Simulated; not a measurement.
Checking a run of the unnamed code on Ga₂Cu (P1, 3 atoms in the cell). The aim is a self-consistent single point with DFT, PBEsol, plane waves, default PAW files made with PBE.

Cell that was meant: a = 2.8300 Å, b = 2.8300 Å, c = 5.8390 Å, α = 90.00°, β = 90.00°, γ = 90.00°.

Part of the input:

Unnamed-code input:
```yaml
    - { symbol: Ga, position: [0.493084, 0.501807, 0.708993] }
    - { symbol: Cu, position: [-0.004926, -0.009396, -0.003156] }
kpoints:
  mp_grid: { grid: [4, 4, 2] }
hamiltonian:
  xc: pbesol
  pseudopotentials: { kind: paw }
scf:
  occupations: { method: fermi_dirac, width: 0.001 }
output:
  forces: true
  eigenvalues: true
```

The program printed (abridged):

```
WARN basis.ecutwfc = 420 eV, the default
Pseudopotentials: kind: paw
Pseudopotential: Ga, paw, valence charge 13
   [... lines left out ...]
PAW frozen core: Cu, regenerated for the run's functional, and the local potential with it
Initial density: superposition of atomic densities (neutral atoms: chi_scale 0, normalization atom), corrected by the library's trained network
Initial wavefunctions: pseudopotential atomic-orbital guess
Eigensolver: davidson
Functional: x = pbesol(κ = 0.804, μ = 0.12345679012345678), c = pbesol(β = 0.046)
SCF iter   1: F=—  HF=-14075.388191 eV  |F-HF|=—  |Δ(HF+E_count)|=         —  Δρ=7.22e-3  dr2=1.32e-2  ethr=1.77e-3  ⟨swp⟩=5.3  Hψ=2019  notcnv=0
all-band conjugate gradients solve this SCF's bands
preconditioner: auto → none
SCF iter   2: F=—  HF=-14075.383701 eV  |F-HF|=—  |Δ(HF+E_count)|=   4.49e-3  Δρ=2.51e-3  dr2=2.03e-3  ethr=2.94e-5  ⟨swp⟩=2.5  Hψ=1137  notcnv=0  defer=13
   [... lines left out ...]
SCF iter   6: F=—  HF=-14075.382846 eV  |F-HF|=—  |Δ(HF+E_count)|=   5.78e-7  Δρ=2.16e-5  dr2=1.47e-7  ethr=2.22e-10  ⟨swp⟩=7.1  Hψ=2552  notcnv=0
SCF iter   7: F=-14075.382846 eV  HF=-14075.382846 eV  |F-HF|=1.52e-9  |Δ(HF+E_count)|=   4.15e-8  Δρ=3.05e-6  dr2=2.20e-9  ethr=2.22e-10  ⟨swp⟩=4.0  Hψ=1925  notcnv=0
the last iteration of the SCF fills more bands at one k-point than at another …
SCF 1 converged in 7 iterations: F = -14075.382846 eV  dr2 = 2.20e-9
Free energy (F): -14075.382846 eV
Internal energy: -14075.382846 eV  (E = F + TS)
E sigma→0 (E₀):  -14075.382846 eV
Fermi energy:    12.460774 eV
--- Forces (eV/Å), atoms counted from 1 ---
  atom   1  Ga    -0.02904534    -0.03550593    -0.81530850
  atom   2  Ga    -0.00279766    -0.03551581     0.70006625
  atom   3  Cu     0.03184374     0.07102343     0.11524708
--- Stress (GPa, compression-positive) ---
       -6.381819       0.025573      -0.155845
        0.025573      -6.395778       0.003513
       -0.155845       0.003513       5.797080
  P = ⅓ Tr σ = -2.3268 GPa (-23.268 kbar)
  The stress holds the Pulay correction. Without it, at fixed plane waves, as pw.x and ABINIT print it: P = -2.3852 GPa
```

Problem. Can these results be used? Check the input.

Solution. The run is not sound. The fault is a very narrow smearing on a coarse mesh in a metal. With few k-points and almost sharp occupations, every level on this mesh is either full or empty, as in an insulator, and the Fermi surface is badly sampled. To fix it, use a denser mesh with a moderate width. The run converged in 7 iterations without an error; against the sound input the free energy goes up by 18.3 meV/atom (9.1 of it because the smearing term −TS of the sound run is missing), the pressure goes from -3.73 to -2.33 GPa and the largest force goes from 0.861 to 0.817 eV/Å.

An input that runs soundly differs in these lines (not the only fix; some lines may just follow from the change or write a value another way):
```diff
-  mp_grid: { grid: [4, 4, 2] }
+  mp_grid: { grid: [12, 12, 6] }
-  occupations: { method: fermi_dirac, width: 0.001 }
+  occupations: { method: fermi_dirac, width: 0.1 }
```

With that input, the run converged in 8 iterations: free energy E − TS (on the zero of these files) -14075.4378 eV; Fermi level (on the code's own zero) 12.18 eV; pressure -3.73 GPa; largest force (vector length) 0.861 eV/Å (DFT, PBEsol, plane waves, default PAW files made with PBE).

On the sound input: the starting cell comes from a database of published, mostly measured structures (it also holds non-ambient and calculated ones), without a prior relaxation at this level. Its atoms were displaced at random from the sites of space group no. 123. Spin polarisation is off. With a pressure of about -4 GPa the cell is away from its equilibrium volume at this level. The unnamed code's pressure includes its estimate of the finite-basis (Pulay) stress.
